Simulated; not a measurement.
The slab is beta-cristobalite SiO2(100) with geminal silanols, 2x2 cell, lowest Si atoms H-capped and held; cell 10.3 x 10.3 Å; in-plane lattice constant set by hand; about 5 Å thick over the host's atoms, 20 atoms held. Computed with PBE-D3(BJ) (plane waves to 420 eV, PAW). k mesh 1 x 1 x 1. The slab states were run without spin polarisation. Results hold for this slab, coverage and mesh. All energies are electronic energies at 0 K, without vibrations. Each state was relaxed from one prepared geometry.

End state of this step: the surface fragment of SiF4 exchanges a second ligand with a neighbouring O-H group. Atoms near the product:

```
atom     x (Å)   y (Å)  z (Å)
------  ------  ------  -----
Si(0)    0.025  10.702  5.734
Si(1)    0.205   5.503  5.724
Si(5)    0.069   8.090  3.942
O(12)   -0.325   9.397  4.808
O(15)    0.566   6.805  4.821
O(36)    1.293  10.315  6.723
H(37)    1.100   9.564  7.313
O(38)   -1.276  11.266  6.508
H(39)   -2.137  10.794  6.553
O(40)    1.557   5.163  6.583
H(41)   -0.850   7.386  7.439
O(42)   -0.988   5.925  6.778
H(43)   -1.926   5.654  6.607
H(47)   -4.025   9.877  7.525
O(48)   -3.571   5.120  6.489
Si(a0)   2.704   5.898  7.449
F(a2)    2.748   5.265  8.901
F(a3)    2.359   7.446  7.615
F(a4)   -0.706   8.282  7.780
```

What energy does it take to move HF into the gas, one a cell, with the surface relaxed behind it, and what are its closest contacts before it leaves?

0.59 eV. Its closest contacts to the rest of the cell: H(41)...O(42) 1.61 Å, H(41)...H(43) 2.20 Å, F(a4)...H(37) 2.26 Å.

The cristobalite slab is an idealised model of a hydroxylated silica surface, not a relaxed bulk phase.
